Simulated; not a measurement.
Worked example: self-consistent single point of a (110) slab of CsO2 (cut from a parent of space group no. 139; 12 atoms in the cell) in the unnamed code.

Method: PBEsol, default PAW files made with PBE (plane waves; the unnamed code).

The change in words: vacuum of 3 angstrom (first run: 14 Å). Reference geometry:
```
CsO2
1.0
    4.77701     0.00000     0.00000
   -4.01346     4.71560     0.00000
    0.00000     0.00000    23.28838
Cs O
4 8
Direct
  0.00000   0.50000   0.30058
  0.00000   0.00000   0.43352
  0.00000   0.50000   0.56647
  0.00000   0.00000   0.69942
  0.81532   0.90766   0.30058
  0.18468   0.09234   0.30058
  0.81532   0.40766   0.43352
  0.18468   0.59234   0.43352
  0.81532   0.90766   0.56647
  0.18468   0.09234   0.56647
  0.81532   0.40766   0.69942
  0.18468   0.59234   0.69942
```

Reference input (self-consistent single point, DFT, PBEsol, plane waves, default PAW files made with PBE): basis.ecutwfc = 30.9 Ry; kpoints.mp_grid.grid = 4 4 1; hamiltonian.xc = pbesol; hamiltonian.pseudopotentials = {kind: paw} (the program's default PAW files); scf.occupations.method = fermi_dirac; scf.occupations.width = 0.0073 Ry. This run's input differs from it in these lines:

Unnamed-code input:
```diff
@@ -5,16 +5,16 @@
     - [-4.013463, 4.715596, 0.000000]
-    - [0.000000, 0.000000, 23.288384]
+    - [0.000000, 0.000000, 12.288386]
   atoms:
-    - { symbol: Cs, position: [1.000000, 0.500000, 0.300579] }
-    - { symbol: Cs, position: [0.000000, 0.000000, 0.433525] }
-    - { symbol: Cs, position: [1.000000, 0.500000, 0.566475] }
-    - { symbol: Cs, position: [0.000000, 0.000000, 0.699421] }
-    - { symbol: O, position: [0.815320, 0.907660, 0.300579] }
-    - { symbol: O, position: [0.184680, 0.092340, 0.300579] }
-    - { symbol: O, position: [0.815320, 0.407660, 0.433525] }
-    - { symbol: O, position: [0.184680, 0.592340, 0.433525] }
-    - { symbol: O, position: [0.815320, 0.907660, 0.566475] }
-    - { symbol: O, position: [0.184680, 0.092340, 0.566475] }
-    - { symbol: O, position: [0.815320, 0.407660, 0.699421] }
-    - { symbol: O, position: [0.184680, 0.592340, 0.699421] }
+    - { symbol: Cs, position: [0.000000, 0.500000, 0.122066] }
+    - { symbol: Cs, position: [0.000000, 0.000000, 0.374020] }
+    - { symbol: Cs, position: [0.000000, 0.500000, 0.625980] }
+    - { symbol: Cs, position: [0.000000, 0.000000, 0.877934] }
+    - { symbol: O, position: [0.815320, 0.907660, 0.122066] }
+    - { symbol: O, position: [0.184680, 0.092340, 0.122066] }
+    - { symbol: O, position: [0.815320, 0.407660, 0.374020] }
+    - { symbol: O, position: [0.184680, 0.592340, 0.374020] }
+    - { symbol: O, position: [0.815320, 0.907660, 0.625980] }
+    - { symbol: O, position: [0.184680, 0.092340, 0.625980] }
+    - { symbol: O, position: [0.815320, 0.407660, 0.877934] }
+    - { symbol: O, position: [0.184680, 0.592340, 0.877934] }
 basis:
```

Output, abridged:

```
SCF iter   1: F=—  HF=-26820.055408 eV  |F-HF|=—  |Δ(HF+E_count)|=         —  Δρ=9.85e-3  dr2=2.93e-1  ethr=1.77e-3  ⟨swp⟩=7.1  Hψ=1617  notcnv=0  defer=11
all-band conjugate gradients solve this SCF's bands
preconditioner: auto → LDOS
SCF iter   2: F=—  HF=-26819.988443 eV  |F-HF|=—  |Δ(HF+E_count)|=   6.70e-2  Δρ=3.74e-3  dr2=3.59e-2  ethr=3.49e-4  ⟨swp⟩=2.6  Hψ=654  notcnv=0  defer=23
   [... lines left out ...]
SCF iter   5: F=—  HF=-26819.985552 eV  |F-HF|=—  |Δ(HF+E_count)|=   9.41e-4  Δρ=2.69e-4  dr2=1.08e-4  ethr=7.21e-6  ⟨swp⟩=1.1  Hψ=384  notcnv=0  defer=23
SCF iter   6: F=—  HF=-26819.985604 eV  |F-HF|=—  |Δ(HF+E_count)|=   5.22e-5  Δρ=7.01e-5  dr2=6.74e-6  ethr=1.28e-7  ⟨swp⟩=2.1  Hψ=601  notcnv=0  defer=23
SCF iter   7: F=—  HF=-26819.985733 eV  |F-HF|=—  |Δ(HF+E_count)|=   1.29e-4  Δρ=4.37e-5  dr2=1.47e-6  ethr=8.03e-9  ⟨swp⟩=2.1  Hψ=609  notcnv=0  defer=23
SCF iter   8: F=-26819.985734 eV  HF=-26819.985733 eV  |F-HF|=9.90e-8  |Δ(HF+E_count)|=   7.59e-9  Δρ=5.78e-6  dr2=7.24e-8  ethr=1.19e-10  ⟨swp⟩=12.4  Hψ=1997  notcnv=0
SCF 1 converged in 8 iterations: F = -26819.985734 eV  dr2 = 7.24e-8
Free energy (F): -26819.985734 eV
Internal energy: -26819.284431 eV  (E = F + TS)
E sigma→0 (E₀):  -26819.635082 eV
Entropy (-TS):   -0.701303 eV (-58.442 meV/atom)
Fermi energy:    4.281131 eV
--- Forces (eV/Å), atoms counted from 1 ---
  atom   1  Cs     0.00000000     0.00000000     0.07983586
  atom   2  Cs     0.00000000     0.00000000    -0.00533328
  atom   3  Cs     0.00000000     0.00000000     0.00533328
  atom   4  Cs     0.00000000    -0.00000000    -0.07983586
  atom   5  O      0.42906467     0.36517870     0.03876594
  atom   6  O     -0.42906467    -0.36517870     0.03876594
  atom   7  O      0.45870897     0.39040909     0.00917794
  atom   8  O     -0.45870897    -0.39040909     0.00917794
   [... lines left out ...]
  atom  12  O     -0.42906467    -0.36517870    -0.03876594
--- Stress (GPa, compression-positive) ---
       -1.718477      -0.918931       0.000000
       -0.918931      -1.420891       0.000000
        0.000000       0.000000      -0.147302
  P = ⅓ Tr σ = -1.0956 GPa (-10.956 kbar)
  The stress holds the Pulay correction. Without it, at fixed plane waves, as pw.x and ABINIT print it: P = -1.4851 GPa
```

The run converged in 8 iterations. Against the reference run the free energy falls by 25.9 meV/atom and the largest force goes from 0.695 to 0.602 eV/Å. A vacuum of 3 Å is about the spacing between the slab's own layers, so the slab touches its periodic images and the cell is close to the bulk crystal: the fall in energy is mostly that of faces joined again, and this run doesn't describe a free surface.

The starting cell comes from a database of computed structures (which also holds hypothetical and non-ambient phases and stackings), without a prior relaxation at this level. The slab is cut from that crystal, and its faces are unrelaxed. Its lattice was rescaled by up to half a per cent. Spin polarisation is off, though each superoxide ion (O2 with one extra electron) has an unpaired electron, in the bulk as well as at the faces. The run is thus not in the magnetic ground state, and the missing gap belongs to this spinless state, not to real CsO2, which is an insulator.
